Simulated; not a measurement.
Base system: CdS in the zinc blende structure (space group F-43m, No. 216; a = 5.927 Å). Axes: x, y, z lie along the cube axes.

Structures relaxed with PBE/PAW, no spin-orbit coupling.

Base:

Simulated powder pattern, Co Kα, λ = 1.79026 Å (kinematic, ideal powder, no thermal factors, no anomalous dispersion; the 10 strongest lines at most, above 2 %, up to 2θ = 90°):

```json
[
 {"2θ (°)": "30.33", "I/Imax (%)": "100", "hkl": "(111)"},
 {"2θ (°)": "35.16", "I/Imax (%)": "23", "hkl": "(200)"},
 {"2θ (°)": "50.58", "I/Imax (%)": "55", "hkl": "(220)"},
 {"2θ (°)": "60.12", "I/Imax (%)": "43", "hkl": "(311)"},
 {"2θ (°)": "63.09", "I/Imax (%)": "6.1", "hkl": "(222)"},
 {"2θ (°)": "74.33", "I/Imax (%)": "8.6", "hkl": "(400)"},
 {"2θ (°)": "82.35", "I/Imax (%)": "18", "hkl": "(331)"},
 {"2θ (°)": "84.98", "I/Imax (%)": "8.0", "hkl": "(420)"}
]
```

After one change:

Simulated powder pattern, Co Kα, λ = 1.79026 Å (kinematic, ideal powder, no thermal factors, no anomalous dispersion; the 10 strongest lines at most, above 2 %, up to 2θ = 90°):

```
2θ (°)  I/Imax (%)
------  ----------
29.86          100
30.30           99
30.67           99
30.71           99
49.63           38
50.29           37
50.73           36
50.82           36
51.22           35
51.36           35
```

Q: Which change produced these results?
A. biaxial strain +2.39 %, plane normal [110], relaxed out of plane
B. strain tensor (xx, yy, zz, yz, xz, xy) = (−2.96, +1.21, −0.24, −0.79, +0.80, −0.24) %
C. uniaxial stress, 1 GPa compression along z
D. strain tensor (xx, yy, zz, yz, xz, xy) = (−1.06, −0.59, +1.24, −1.49, +0.50, −0.59) %

A: D, strain tensor (xx, yy, zz, yz, xz, xy) = (−1.06, −0.59, +1.24, −1.49, +0.50, −0.59) %. Its volume per atom is 25.90 Å³ against 26.02 Å³, and its space group is P1 (No. 1).

A biaxial case was relaxed in a doubled cell and then solved in the primitive one. Stability under load was not tested beyond the relaxation.
